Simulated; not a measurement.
The starting structures come from a database of crystals and need not be the phases stable at ambient conditions.

By LDA and PBEsol, the system below comes out a metal.

```xyz
4
Lattice="2.5308 0.0000 0.0000 -1.2654 2.1917 0.0000 0.0000 0.0000 8.2618" Properties=species:S:1:pos:R:3 pbc="T T T"
Cu     0.0000     0.0000     0.0000
Cu     0.0000     0.0000     4.1309
Cu     0.0000     1.4611     2.0655
Cu     1.2654     0.7306     6.1964
```

Space group of this cell: P6_3/mmc. The cell is taken as given; by PBEsol its mean pressure is -2.0 GPa.

The current runs along the normal of the first two printed vectors, the (001) plane. G/A is the ballistic conductance of the perfect crystal per area, without scattering, on a 42×42 k-mesh across the current. Differences of a unit or two in the last printed digit may be noise of this mesh. All runs by the program, plane waves and PAW, without spin-orbit coupling; the base is PBEsol.

```json
[
 {"run": "base", "mean pressure (GPa)": "-2.0", "G/A, both spins (10¹⁵ S/m²)": "1.05"},
 {"run": "all lengths scaled by 0.98", "mean pressure (GPa)": "9.2", "G/A, both spins (10¹⁵ S/m²)": "(withheld)"},
 {"run": "all lengths scaled by 1.02", "mean pressure (GPa)": "-10.0", "G/A, both spins (10¹⁵ S/m²)": "1.02"},
 {"run": "lda in place of pbesol", "mean pressure (GPa)": "-8.4", "G/A, both spins (10¹⁵ S/m²)": "1.05"},
 {"run": "lengths across the current scaled by 0.98, ions clamped", "mean pressure (GPa)": "5.2", "G/A, both spins (10¹⁵ S/m²)": "1.07"},
 {"run": "lengths across the current scaled by 1.02, ions clamped", "mean pressure (GPa)": "-7.6", "G/A, both spins (10¹⁵ S/m²)": "1.06"},
 {"run": "lengths along the current scaled by 0.97, ions clamped", "mean pressure (GPa)": "3.4", "G/A, both spins (10¹⁵ S/m²)": "(withheld)"},
 {"run": "lengths along the current scaled by 1.03, ions clamped", "mean pressure (GPa)": "-6.1", "G/A, both spins (10¹⁵ S/m²)": "(withheld)"}
]
```

**Question.** Complete the blanks.

**Answer.** 
- all lengths scaled by 0.98, G/A, both spins (10¹⁵ S/m²): 1.10
- lengths along the current scaled by 0.97, ions clamped, G/A, both spins (10¹⁵ S/m²): 1.10
- lengths along the current scaled by 1.03, ions clamped, G/A, both spins (10¹⁵ S/m²): 1.03
